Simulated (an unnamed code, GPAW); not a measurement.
An unnamed-code input for a self-consistent single point of SiMo₃ (Pm-3n, 8 atoms in the cell) (DFT, PBE, plane waves, PAW files):

Unnamed-code input:
```yaml
# SiMo3
crystal:
  lattice:
    - [4.791906, 0.000000, 0.000000]
    - [0.000000, 4.791906, 0.000000]
    - [0.000000, 0.000000, 4.791906]
  atoms:
    - { symbol: Si, position: [0.500000, 0.500000, 0.500000] }
    - { symbol: Si, position: [0.000000, 0.000000, 0.000000] }
    - { symbol: Mo, position: [0.000000, 0.500000, 0.250000] }
    - { symbol: Mo, position: [0.000000, 0.500000, 0.750000] }
    - { symbol: Mo, position: [0.250000, 0.000000, 0.500000] }
    - { symbol: Mo, position: [0.750000, 0.000000, 0.500000] }
    - { symbol: Mo, position: [0.500000, 0.250000, 0.000000] }
    - { symbol: Mo, position: [0.500000, 0.750000, 0.000000] }
basis:
  ecutwfc: 30.9 Ry
kpoints:
  mp_grid: { grid: [5, 5, 5] }
hamiltonian:
  xc: pbe
  pseudopotentials: { paw: { folder: ./paw }, kind: paw }
scf:
  occupations: { method: fermi_dirac, width: 0.01 Ry }
output:
  forces: true
  eigenvalues: true
  stress: true
```

Problem. Give the GPAW input for the same structure, mesh, smearing and functional.

Solution. One input that does it (others would too):

```python
from ase import Atoms
from ase.units import GPa
from gpaw import GPAW, PW, FermiDirac

atoms = Atoms(['Si', 'Si', 'Mo', 'Mo', 'Mo', 'Mo', 'Mo', 'Mo'],
              cell=[[4.791906, 0.000000, 0.000000],
                    [0.000000, 4.791906, 0.000000],
                    [0.000000, 0.000000, 4.791906]],
              scaled_positions=[[0.500000, 0.500000, 0.500000],
                                [0.000000, 0.000000, 0.000000],
                                [0.000000, 0.500000, 0.250000],
                                [0.000000, 0.500000, 0.750000],
                                [0.250000, 0.000000, 0.500000],
                                [0.750000, 0.000000, 0.500000],
                                [0.500000, 0.250000, 0.000000],
                                [0.500000, 0.750000, 0.000000]],
              pbc=True)

calc = GPAW(mode=PW(550),
            xc='PBE',
            kpts=(5, 5, 5),
            occupations=FermiDirac(0.136),
            nbands=-14,
            convergence={'forces': 0.001},
            symmetry={'symmorphic': False, 'tolerance': 0.0005},
            maxiter=120,
            txt='-')

atoms.calc = calc

energy = atoms.get_potential_energy()
print('Energy (eV):', round(energy, 6))
forces = atoms.get_forces()
print('Forces (eV/Ang):')
print(forces.round(5))
stress = atoms.get_stress()
print('Stress (GPa, Voigt):', (stress / GPa).round(4))
```

Basis, cutoffs, solver keys and any potentials are the target program's own. This input uses DFT PBE, plane waves, GPAW PAW datasets PBE (gpaw-data 1.0.1). The width in Ry is rounded to four decimals. Both were run: pressure 19.98 GPa in the unnamed code and 19.70 in GPAW. The unnamed code's pressure is the one without its finite-basis correction.

On the unnamed code: the starting cell comes from a database of computed structures (which also holds hypothetical and non-ambient phases and stackings), without a prior relaxation at this level. For this run, on top of that: lattice scaled by 0.98. Spin polarisation is off. With a pressure of about 20 GPa the cell is away from its equilibrium volume at this level.

On GPAW: the starting cell comes from a database of computed structures (which also holds hypothetical and non-ambient phases and stackings), without a prior relaxation at this level. For this run, on top of that: lattice scaled by 0.98. Spin polarisation is off. With a pressure of about 20 GPa the cell is away from its equilibrium volume at this level.
